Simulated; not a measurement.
Consider TlBr in the CsCl type structure (space group Pm-3m, No. 221).

```yaml
crystal:
  lattice:
    - [3.91453, 0.00000, 0.00000]
    - [0.00000, 3.91453, 0.00000]
    - [0.00000, 0.00000, 3.91453]
  atoms:
    - { symbol: Tl, position: [0.00000, 0.00000, 0.00000] }
    - { symbol: Br, position: [0.50000, 0.50000, 0.50000] }
```

Cartesian axes are those of the cell as printed.

All numbers come from PBEsol (plane waves to 420 eV, PAW, no SOC).

Base values:

The pressure is 0.0 kbar. The electron mass comes out as 0.14 mₑ along k, 0.20 mₑ across (at X). The band gap comes out as 1.59 eV.

Now apply this change: biaxial strain −0.83 %, plane normal [111], relaxed out of plane (Cartesian); in-plane vectors clamped, the third vector and the atoms free.

Task: What happens to the out-of-plane strain, pressure, electron mass and band gap?

Result: The out-of-plane strain amounts to +0.87 %; the pressure (mean of the normal stresses, compression positive) goes from zero to 2.3 kbar; the electron mass changes from 0.14 mₑ along k, 0.20 mₑ across (at X) to 0.13 mₑ along k, 0.20 mₑ across (at X); the band gap drops by 0.03 eV to 1.56 eV.

Spin-orbit coupling, missing from the scalar runs, can matter with Tl. Effective masses come from finite differences of ±0.01 Å⁻¹. Along k means along the line from Γ to the band edge. No phonon test of stability was made.

The program is a code for electronic structure.
